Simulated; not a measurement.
A computed series for Mg: alloy series

Start from Mg in the hcp (Mg type) structure (space group P6_3/mmc, No. 194).

Space group P6₃/mmc (No. 194); a = b = 3.1663 Å, c = 5.1882 Å, α = β = 90.00°, γ = 120.00°

```json
[
 {"atom": "Mg", "site": "2d", "symmetry": "-6m2", "x": "0.6667", "y": "0.3333", "z": "0.2500"}
]
```

The other end (x = 1) is Al in the hcp (Mg type) structure (space group P6_3/mmc, No. 194; a model cell, its experimental status unchecked): 16.32 Å³/atom, gap zero; this end may not be an ambient phase.

Al replaces a fraction x of Mg; each row is one arrangement (x, atoms in the cell, starting space group or random), fully relaxed.

All numbers come from an electronic-structure code, PBEsol, PAW, cutoff 420 eV, no spin-orbit coupling, earlier PAW set.

Three arrangements at the same x:
(a) x(Al) = 0.625, 8 atoms, Pmm2
(b) x(Al) = 0.625, 8 atoms, P1
(c) x(Al) = 0.625, 8 atoms, P3m1

Before the change:

- Volume per atom: 22.52 Å³

After the change, the volume per atom depends only weakly on which of the three arrangements is taken: (a) x(Al) = 0.625, 8 atoms, Pmm2 (18.22 Å³), (b) x(Al) = 0.625, 8 atoms, P1 (18.30 Å³), (c) x(Al) = 0.625, 8 atoms, P3m1 (18.36 Å³)

These are small ordered cells, not random alloys; other orderings at the same x differ. Whether these cells are dynamically stable was not tested. This is not the structure that Al has at room temperature and ambient pressure.
